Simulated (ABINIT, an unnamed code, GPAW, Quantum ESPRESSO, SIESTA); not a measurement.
# a (001) slab of ZrS2 (cut from a parent of space group no. 164; 6 atoms in the cell) computed with different codes at matched settings

Self-consistent single point.

```
ZrS2
1.0
    3.66000     0.00000     0.00000
   -1.83000     3.16965     0.00000
    0.00000     0.00000    18.73000
Zr S
2 4
Cartesian
  0.00000   0.00000   6.45499
  0.00000   0.00000  12.27501
  0.00000   2.11310   7.91000
  1.83000   1.05655   4.99999
  0.00000   2.11310  13.73001
  1.83000   1.05655  10.82000
```

Shared settings, as the unnamed code writes them: kpoints.mp_grid.grid = 2 2 1; scf.occupations.method = gaussian; scf.occupations.width = 0.0073 Ry. Potentials and cutoffs stand in the table.

| code | model | largest force (eV/Å) | cutoff |
|---|---|---|---|
| unnamed code | PBE, default PAW files | 0.490 | default |
| SIESTA | GGA PBE, numerical atomic orbitals DZP, PseudoDojo PBE standard norm-conserving potentials (rewritten from UPF to PSML) | 0.203 | grid 400 Ry |
| GPAW | PBE, GPAW PAW datasets PBE (gpaw-data 1.0.1) | 0.519 | 600 eV |
| Quantum ESPRESSO | PBE, PseudoDojo standard norm-conserving (PBE) pseudopotentials | 0.479 | 70 Ry |
| ABINIT | PBE, PAW (JTH v2.0 PBE PAW) | 0.515 | 21 Ha |

Size of the force on each atom (eV/Å): Sizes of forces hide their directions.

```
code                Zr1    Zr2     S3     S4     S5     S6
----------------  -----  -----  -----  -----  -----  -----
unnamed           0.011  0.011  0.490  0.273  0.273  0.490
SIESTA            0.001  0.001  0.203  0.107  0.107  0.203
GPAW              0.011  0.011  0.519  0.302  0.302  0.519
Quantum ESPRESSO  0.011  0.011  0.479  0.262  0.262  0.479
ABINIT            0.011  0.011  0.515  0.304  0.304  0.515
```

On the unnamed code's run: spin polarisation is off, though cut faces can carry moments; a gap of a slab can lie between surface states.

The spread over the programs that give each value: largest force within 0.316 eV/Å.

SIESTA uses small atom-centred bases, whose incompleteness enters pressures, forces and empty levels differently from a plane-wave cutoff. In the force vectors, SIESTA (by 0.300) lies more than 0.08 eV/Å from the median of the plane-wave programs.

The 2 2 1 mesh is far too coarse for this slab: the unnamed code's total energy is -11983.357 eV on it and -11985.198 eV on a 5 5 1 mesh.

The tables compare the programs at equal settings, and their forces shouldn't be read as converged values for ZrS2.

The starting cell has typed, rounded lattice constants, without a prior relaxation at this level. The slab is cut from that crystal, and its faces are unrelaxed.

Left out of this page: CP2K (on another mesh); Elk (not drawn, or without a comparable value).

Keys are those of the unnamed code.
